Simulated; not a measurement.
## silicon: the defect Si vacancy + Si vacancy + Sb interstitial

The numbers are results of PBE, PAW (plane waves to 420 eV), not measurements. Cell: 64 sites, 2×2×2; final energies on a 2×2×2 shifted mesh. Sites at the start: the Si site; Si 2.37 Å away; midway between the emptied sites. Finite-size correction: monopole term and site-potential alignment. Dielectric constants: PBE linear response of the host. Host gap at this level: 0.61 eV. A cell of this size leaves errors of a few tenths of an eV. Levels are measured in PBE's own, too narrow, gap. Spin–orbit coupling is left out, which matters for these heavy elements. Each state is the lowest found from its start.

Formation energies E_f are given with the Fermi level at the valence-band maximum. Chemical conditions: host crystal and elements as references (Δμ(Si) = 0.00 eV, Δμ(Sb) = 0.00 eV; Sb taken from its element, since no compound that bounds it was computed at this level; only phases computed here count, gases as isolated molecules at 0 K). Reference phases: Sb: rhombohedral Sb, Si: silicon.

```json
[
 {"charge": "+1†", "moment (μB)": "not spin-polarised", "largest move off a lattice site (Å)": "0.10", "image correction with alignment (eV)": "0.06", "E_f, host crystal and elements as references (eV)": "–"},
 {"charge": "0†", "moment (μB)": "quenched", "largest move off a lattice site (Å)": "0.12", "image correction with alignment (eV)": "0.00", "E_f, host crystal and elements as references (eV)": "3.02"},
 {"charge": "−1†", "moment (μB)": "not spin-polarised", "largest move off a lattice site (Å)": "0.15", "image correction with alignment (eV)": "0.13", "E_f, host crystal and elements as references (eV)": "–"},
 {"charge": "−2†", "moment (μB)": "fractional", "largest move off a lattice site (Å)": "0.15", "image correction with alignment (eV)": "0.48", "E_f, host crystal and elements as references (eV)": "–"}
]
```

† Not settled in this cell, so no level is given: charge +1: carriers not clearly localised; charge 0: a level filled in part, carriers not clearly localised; charge −1: a level filled in part, carriers not clearly localised; charge −2: fractional moment, a level filled in part, carriers not clearly localised, level within 0.1 eV of a band edge or past it.

Starting moments that weren't kept: charge 0 began with 1 μB and ended with 0.0; charge −2 began with 1 μB and ended with 0.5.

Flagged in the runs: a doubtful potential alignment, a strain field that reaches the edge of the cell.

All states together cost about 25 core-minutes (a rough figure).
